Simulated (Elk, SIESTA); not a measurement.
A SIESTA input for a self-consistent single point of SnS2 (P-3m1, 3 atoms in the cell) (DFT, GGA PBE, numerical atomic orbitals DZP, PseudoDojo PBE standard norm-conserving potentials (rewritten from UPF to PSML)):

```
# files in the folder: Sn.psml S.psml (PseudoDojo PBE standard)
SystemName  SnS2
SystemLabel sns2

NumberOfAtoms                3
NumberOfSpecies              2
%block ChemicalSpeciesLabel
  1 50 Sn
  2 16 S
%endblock ChemicalSpeciesLabel
LatticeConstant              3.686068 Ang
%block LatticeVectors
     1.000000000    0.000000000    0.000000000
    -0.500000000    0.866025532    0.000000000
     0.000000000    0.000000000    1.695237852
%endblock LatticeVectors
AtomicCoordinatesFormat      ScaledCartesian
%block AtomicCoordinatesAndAtomicSpecies
     0.000000000    0.000000000    0.000000000  1
    -0.000000500    0.577350643    0.397787562  2
     0.500000500    0.288674889    1.297450290  2
%endblock AtomicCoordinatesAndAtomicSpecies

XC.functional                GGA
XC.authors                   PBE
PAO.BasisSize                DZP
PAO.EnergyShift              0.01 Ry
MeshCutoff                   300 Ry
%block kgrid.MonkhorstPack
    7   0   0  0.0
    0   7   0  0.0
    0   0   4  0.0
%endblock kgrid.MonkhorstPack
OccupationFunction           FD
ElectronicTemperature        50.0 meV

MaxSCFIterations             150
SCF.Mixer.Method             Broyden
SCF.Mixer.Weight             0.2
SCF.Mixer.History            8
SCF.DM.Tolerance             1.0E-05
Diag.ParallelOverK           true
WriteForces                  true
Charge.Mulliken              end
```

Task: Translate this input to Elk.

Result: This is the input that was run; spellings and numerical settings could be chosen otherwise.

```
tasks
  0

xctype
  20

rgkmax
  8.0

gmaxvr
  16.0

nxlo
  2

lorbcnd
  .true.

rmtscf
  0.96

lmaxi
  3

stype
  3

swidth
  0.00183747

scale
  6.965659512

avec
    1.0000000000   -0.0000000172    0.0000000000
   -0.4999999851    0.8660254124    0.0000000000
    0.0000000000    0.0000000000    1.6952377271

sppath
  'species/'

atoms
  2   : nspecies
  'Sn.in'   : spfname
  1   : natoms; atposl, bfcmt below
  0.0000000000  0.0000000000  0.0000000000    0.0 0.0 0.0
  'S.in'   : spfname
  2   : natoms; atposl, bfcmt below
  0.3333333333  0.6666666667  0.2346500000    0.0 0.0 0.0
  0.6666666667  0.3333333333  0.7653500000    0.0 0.0 0.0

ngridk
  7 7 4
```

Basis settings and potentials, where a program has them, do not carry over. This input uses DFT, PBE, all-electron FP-LAPW, Elk's shipped species files, APW+lo basis with extra local orbitals.

The starting cell comes from a database of computed structures (which also holds hypothetical and non-ambient phases and stackings), without a prior relaxation at this level. Its lattice was rescaled by a random factor within 2.5 % of one.
